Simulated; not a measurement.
## C on the N site + 1 H in beta Si3N4

All values below come from PBE, PAW (plane waves to 420 eV). A supercell of 84 sites (1×1×3 repeats of a cell of 28 atoms) was used; the energies come from a 2×2×2 shifted sampling of its zone. Sites at the start: the N(1) site; H antibonding at the neighbour. Finite-size correction: monopole term and site-potential alignment. Dielectric constants: PBE linear response of the host. Host gap at this level: 4.25 eV. Finite-size and sampling errors can reach tenths of an eV here. Levels are measured in PBE's own, too narrow, gap. Spin–orbit coupling is left out. Each state is the lowest found from its start.

The name describes the start; the neighbours show where the atoms ended.

Charges with a result: +1, 0. Others weren't obtained, and one of them could lie lower, also by skipping a charge.

```
charge         moment (μB)  largest move off a lattice site (Å)  neighbours of the last H atom of the defect at the end (Å)  image correction with alignment (eV)
------  ------------------  -----------------------------------  ----------------------------------------------------------  ------------------------------------
+1                     1.0                                 0.29           N 1.04, Si 2.20, Si 2.24, Si 2.24, N 2.44, N 2.44                                  0.22
0†      not spin-polarised                                 0.27           N 1.04, Si 2.23, Si 2.24, Si 2.24, N 2.46, N 2.46                                  0.07
```

† Not settled in this cell, so no level is given: charge 0: a correction for the charge's moments that the other states lack.

Not the lowest form: the same atoms on another site or from another start ended lower, by 1.75 eV at charge 0.

Flagged in the runs: a doubtful potential alignment, a host whose relaxation on this sampling wasn't shown to rest, a strain field that reaches the edge of the cell.
